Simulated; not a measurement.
System: AuBr (I4₁/amd, No. 141, 8 atoms in the cell; start mp-570140; a measured phase of this formula has another space group). Method: HSE06 (PAW).

Numerical settings: plane-wave cutoff 500 eV, 4×4×4 k mesh, gaussian smearing 0.02 eV, scalar-relativistic PAW data made under PBE.

Cell (relaxed with r²SCAN):

```cif
data_Au4Br4
_chemical_formula_sum 'Au4 Br4'
_space_group_name_H-M_alt 'P 1'
_space_group_IT_number 1
_cell_length_a 6.83904
_cell_length_b 6.83904
_cell_length_c 6.83904
_cell_angle_alpha 116.809
_cell_angle_beta 116.809
_cell_angle_gamma 95.621
loop_
_space_group_symop_operation_xyz
  'x, y, z'
loop_
_atom_site_label
_atom_site_type_symbol
_atom_site_fract_x
_atom_site_fract_y
_atom_site_fract_z
_atom_site_occupancy
Au1 Au 0.87500 0.62500 0.75000 1
Au2 Au 0.37500 0.12500 0.25000 1
Au3 Au 0.87500 0.12500 0.25000 1
Au4 Au 0.87500 0.12500 0.75000 1
Br1 Br 0.44708 0.94708 0.50000 1
Br2 Br 0.69708 0.69708 0.00000 1
Br3 Br 0.30292 0.30292 0.00000 1
Br4 Br 0.05292 0.55292 0.50000 1
```

Task: Predict the band gap.

Result: 
* **band gap**: 2.86 eV (on the SCF k mesh)

Note: cell and atoms aren't relaxed at this level (largest force component 0.09 eV/Å, pressure 0.8 GPa).

Spin–orbit coupling is not included; with these elements it can move the gap by several tenths of an eV or more.

The result took very roughly 8 core-minutes.

A start named mp-… is a Materials Project structure, which need not be a measured phase.
